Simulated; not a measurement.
Structures of equal composition on the (100) surface of germanium: 1 pair of surface atoms bonded, Si on one of 2 surface atoms, Cl on every dangling bond; 1 pair of surface atoms bonded, Si on one of 2 atoms of the third shell, Cl on every dangling bond; 1 pair of surface atoms bonded, Si on one of 2 atoms under the surface, Cl on every dangling bond. The slabs share one bottom face, and each structure is named by its start. These are constructed structures in small cells; real faces may alloy, dewet or reconstruct in larger ones, and not all known structures of the face are among them. Slabs of about 17 Å with all that they carry, Fermi-Dirac smearing of 0.025 eV. Bottom of the slabs: built like the top, H on every dangling bond, free. Relaxed from the named starts with such symmetry as they have, on meshes of like density; energies extrapolated to zero smearing; no spin-orbit coupling, no U. Spin-polarised runs, if any, are marked in brackets, and their order is one that fits the cell; the others ran without spin. Where a second, spin-polarised start was run, the lower counts.

Level of theory: PBE (plane waves to 420 eV, PAW).

Problem. Order them by energy per 1x1 cell (lowest first) at the level PBE.

Solution. 1 pair of surface atoms bonded, Si on one of 2 surface atoms, Cl on every dangling bond (0.000 eV), 1 pair of surface atoms bonded, Si on one of 2 atoms under the surface, Cl on every dangling bond (0.167 eV), 1 pair of surface atoms bonded, Si on one of 2 atoms of the third shell, Cl on every dangling bond (0.179 eV)
